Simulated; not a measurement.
Cost and result by functional for the adsorption energy of N on monolayer 1H WS2, one in a 3x3 cell, started at the site 'top S', in the program (plane waves, PAW). Single points on the PBE structure, on one kind of machine; costs are rough ratios of the slab run's core time (references not counted) to the cheapest single point. r2SCAN's cost holds its higher cutoff (500 against 420 eV). Differences are taken against r2SCAN for comparison alone: no measured value is at hand, so the table doesn't rank accuracy. The points keep PBE's geometry, so each functional's own relaxation of the slab and adsorbate is left out.

Host crystal: monolayer 1H WS2, with a band gap (PBE, scalar-relativistic without spin-orbit coupling).

Set-up: 28 atoms; mesh 2x2x1; 0.01 eV smearing; dipole correction on; 1 atoms held, the rest relaxed; held to the part of the start's symmetry that mesh and held atoms allow; spin-polarised, ending with about 1.0 μB a cell; orders that need a larger cell were not tried, no spin-orbit, no U, no dispersion correction. At the end it is bonded to S. In PBE it is, or lies within 0.03 eV of, the lowest of the starts that converged. These notes are the PBE run's. r2SCAN: The program's check for a lower electronic state was not made. Adsorption energies are against ½ N2(g). A negative adsorption energy means that the adsorbate is more stable on the surface than in its reference.

| functional | relative cost | adsorption energy (eV) | less r2SCAN (eV) |
|---|---|---|---|
| RPBE | 1 | 4.10 | 0.14 |
| r2SCAN | 2 | 3.96 | 0.00 |
| PBE (the relaxed run's value) | – | 3.99 | 0.03 |

The values span 0.14 eV, while the single points' costs differ by a factor of roughly 2. Differences are of unrounded values.

The program is a first-principles code.
